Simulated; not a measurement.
Metal contacts to Si0.5Ge0.5, ordered in pairs of (001) planes

Periodic stacks without vacuum, cut from bulk faces, the film strained to the host, the lowest start of each (left out: tilted potentials, unlike interfaces, a Fermi level in a band); PBE edges of the bulk host. The host layers are thin, so differences of a few hundredths of an eV between barriers may not hold for thick ones.

Computed with PBE (plane waves to 420 eV, PAW). Scalar-relativistic, without spin–orbit coupling; the runs are not spin-polarised; PBE gaps are too small against experiment.

```
contact                                                                                                                    faces of host and metal  film strain (%)  spacing (Å)  hole barrier (eV)  electron barrier (eV)
-------------------------------------------------------------------------------------------------------------------------  -----------------------  ---------------  -----------  -----------------  ---------------------
LaB6 (1 1 0) on Si0.5Ge0.5, ordered in pairs of (001) planes (1 1 0)                                                                GeSi/GeSi, B/B             -4.6            …                  …                      …
C54 TiSi2 (0 0 1) on Si0.5Ge0.5, ordered in pairs of (001) planes (1 1 1), Ga on 2 of 4 substrate sites at each interface     GeSi/GeSi, SiTi/SiTi             -4.5         1.86               0.15                   0.11
LaB6 (0 0 1) on Si0.5Ge0.5, ordered in pairs of (001) planes (0 0 1)                                                                    Si/Si, B/B             -4.7         1.83               0.15                   0.11
```

Question: Some entries are withheld; supply them.

Answer: 
- LaB6 (1 1 0) on Si0.5Ge0.5, ordered in pairs of (001) planes (1 1 0), hole barrier (eV): 0.10
- LaB6 (1 1 0) on Si0.5Ge0.5, ordered in pairs of (001) planes (1 1 0), electron barrier (eV): 0.16
- LaB6 (1 1 0) on Si0.5Ge0.5, ordered in pairs of (001) planes (1 1 0), spacing (Å): 1.71
